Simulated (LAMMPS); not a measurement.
Twist boundaries about [110] in Cu (fcc) at 0 K, each the lowest of many starting structures.

All values are model results, not measurements: classical force field (static), pair style eam, the elements' _u3.eam files (universal-3 set of Foiles, Baskes and Daw) (LAMMPS).

```
rotation (°)      energy  Σ  excess volume  plane
------------  ----------  -  -------------  -----
38.9          0.873 J/m²  9         0.22 Å  (110)
70.5          0.641 J/m²  3         0.07 Å  (110)
141           0.902 J/m²  9         0.18 Å  (110)
```

Caution (row 38.9): the lowest energy was reached by under three starts, so a lower structure may have been missed. Rows 38.9 and 141 are the same boundary up to mirror symmetry, since [110] is a two-fold axis: the search at 141° missed the lower structure, and its 0.902 J/m² belongs to a metastable one.
